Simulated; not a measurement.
**hcp Ti (0 0 1) on Si0.875Ge0.125, ordered (1 1 1) (film strained to the substrate, started from cuts of the bulks and a machine-learned relaxation)**

A periodic stack without vacuum, hcp Ti (0 0 1) on Si0.875Ge0.125, ordered (1 1 1) (film strained to the substrate, started from cuts of the bulks and a machine-learned relaxation): substrate slab Ge5Si35, film Ti28, surface cells [[1, -1], [0, 1]] and [[1, 3], [-3, -2]], film strained by 0.0 and 0.0 %, outermost planes GeSi/Si and Ti/Ti as cut, which need not be the usual terminations and can put a slab off its formula.

The start was prepared with a machine-learned potential, and the result is one local minimum, with the in-plane cell held and forces under 0.04 eV/Å; the film can end far from its bulk form.

The numbers are results of PBE (plane waves to 420 eV, PAW), not measurements. No spin–orbit coupling; the runs are not spin-polarised; PBE gaps are too small against experiment. Its k-point mesh 4×4×1, Fermi–Dirac width 0.05 eV.

interface area: 52.4 Å²
period: 25.68 Å
gaps between the outermost planes at the two interfaces: 1.61 and 1.61 Å
Si–Ti contacts across the interfaces within 1.22 times the sum of covalent radii: 27, mean 2.78 Å
Ge–Ti contacts across the interfaces within 1.22 times the sum of covalent radii: 4, mean 2.80 Å

```yaml
crystal:
  lattice:
    - [7.77844, 0.00000, -0.05974]
    - [-3.88931, 6.73651, 0.02104]
    - [-3.76358, 2.77591, 25.70791]
  atoms:
    - { symbol: Ge, position: [0.13233, 0.17406, 0.03386] }
    - { symbol: Si, position: [0.62689, 0.62523, 0.03708] }
    - { symbol: Si, position: [0.13011, 0.18191, 0.12493] }
    - { symbol: Si, position: [0.62907, 0.67613, 0.12379] }
    - { symbol: Si, position: [0.54333, 0.26759, 0.03329] }
    - { symbol: Si, position: [0.07081, 0.77957, 0.03637] }
    - { symbol: Si, position: [0.61880, 0.18597, 0.12262] }
    - { symbol: Si, position: [0.12715, 0.69463, 0.12587] }
    - { symbol: Ge, position: [0.80570, 0.49884, 0.16063] }
    - { symbol: Si, position: [0.30606, 0.00784, 0.15904] }
    - { symbol: Si, position: [0.83375, 0.46342, 0.25374] }
    - { symbol: Si, position: [0.33256, 0.97004, 0.25004] }
    - { symbol: Si, position: [0.30098, 0.50811, 0.15204] }
    - { symbol: Si, position: [0.79800, 0.00532, 0.14929] }
    - { symbol: Si, position: [0.32812, 0.46424, 0.24605] }
    - { symbol: Si, position: [0.83220, 0.96965, 0.24314] }
    - { symbol: Ge, position: [0.51083, 0.78844, 0.27830] }
    - { symbol: Si, position: [0.00705, 0.28098, 0.27864] }
    - { symbol: Si, position: [0.53859, 0.75100, 0.37223] }
    - { symbol: Si, position: [0.03106, 0.24407, 0.37125] }
    - { symbol: Si, position: [0.00782, 0.79306, 0.27851] }
    - { symbol: Si, position: [0.50515, 0.28753, 0.28061] }
    - { symbol: Si, position: [0.03569, 0.75317, 0.37071] }
    - { symbol: Si, position: [0.53677, 0.24974, 0.37291] }
    - { symbol: Ge, position: [0.21399, 0.07007, 0.40757] }
    - { symbol: Si, position: [0.71388, 0.57191, 0.40064] }
    - { symbol: Si, position: [0.24343, 0.03338, 0.50323] }
    - { symbol: Si, position: [0.74280, 0.53936, 0.49155] }
    - { symbol: Si, position: [0.71141, 0.06980, 0.40479] }
    - { symbol: Si, position: [0.20752, 0.56930, 0.39754] }
    - { symbol: Si, position: [0.73662, 0.02667, 0.49885] }
    - { symbol: Si, position: [0.23747, 0.53322, 0.48873] }
    - { symbol: Ge, position: [0.92100, 0.35979, 0.52715] }
    - { symbol: Si, position: [0.40698, 0.83818, 0.52545] }
    - { symbol: Si, position: [0.99992, 0.41602, 0.61854] }
    - { symbol: Si, position: [0.35766, 0.68352, 0.61189] }
    - { symbol: Si, position: [0.42629, 0.37274, 0.52447] }
    - { symbol: Si, position: [0.91089, 0.84656, 0.52789] }
    - { symbol: Si, position: [0.51761, 0.44748, 0.61247] }
    - { symbol: Si, position: [0.88181, 0.73874, 0.61745] }
    - { symbol: Ti, position: [0.30609, 0.34568, 0.69113] }
    - { symbol: Ti, position: [0.76463, 0.44972, 0.68947] }
    - { symbol: Ti, position: [0.46398, 0.05732, 0.68129] }
    - { symbol: Ti, position: [0.89326, 0.16995, 0.69906] }
    - { symbol: Ti, position: [0.17903, 0.65030, 0.69052] }
    - { symbol: Ti, position: [0.62359, 0.74557, 0.68785] }
    - { symbol: Ti, position: [0.06269, 0.93117, 0.69621] }
    - { symbol: Ti, position: [0.11581, 0.10477, 0.78538] }
    - { symbol: Ti, position: [0.53993, 0.24909, 0.77347] }
    - { symbol: Ti, position: [0.26739, 0.83541, 0.78106] }
    - { symbol: Ti, position: [0.67147, 0.96319, 0.77698] }
    - { symbol: Ti, position: [0.98735, 0.40118, 0.77867] }
    - { symbol: Ti, position: [0.40439, 0.54181, 0.77851] }
    - { symbol: Ti, position: [0.83482, 0.68423, 0.77676] }
    - { symbol: Ti, position: [0.39313, 0.27051, 0.86983] }
    - { symbol: Ti, position: [0.80834, 0.41095, 0.86577] }
    - { symbol: Ti, position: [0.52161, 0.96336, 0.87454] }
    - { symbol: Ti, position: [0.96004, 0.12358, 0.87461] }
    - { symbol: Ti, position: [0.24298, 0.55833, 0.86982] }
    - { symbol: Ti, position: [0.67424, 0.69792, 0.87074] }
    - { symbol: Ti, position: [0.10198, 0.82190, 0.87777] }
    - { symbol: Ti, position: [0.21316, 0.04364, 0.96096] }
    - { symbol: Ti, position: [0.61205, 0.17244, 0.95256] }
    - { symbol: Ti, position: [0.32062, 0.74098, 0.97054] }
    - { symbol: Ti, position: [0.78468, 0.90339, 0.96350] }
    - { symbol: Ti, position: [0.02350, 0.34821, 0.95327] }
    - { symbol: Ti, position: [0.42875, 0.45564, 0.95777] }
    - { symbol: Ti, position: [0.85206, 0.58370, 0.96033] }
```
